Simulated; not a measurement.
Sc (P6₂22, No. 180; start mp-601273; another form than the element's usual one): bulk modulus B0 by level of theory

No measured value is used here.

```tsv
level (code)	value (GPa)	cell (Å³/atom)
LDA	(withheld)	22.45
PBEsol	52.6	23.70
r²SCAN	52.1	25.02
```

Q: Complete the blanks.

A: 
- LDA, value (GPa): 56.4

LDA, PBEsol, r²SCAN: the bulk modulus is −V dP/dV from two relaxed cells at ±2 % in volume. LDA, PBEsol, r²SCAN: the relaxation could not lower the start's symmetry, so the cell can be a saddle point above a distorted one. Each level is taken at its own relaxed cell. Cutoffs differ between the levels. The program's density-functional and Hartree–Fock values are scalar-relativistic unless marked +SOC, with PAW data made under PBE.

A start named mp-… is a Materials Project structure, which can be a computed phase never made.
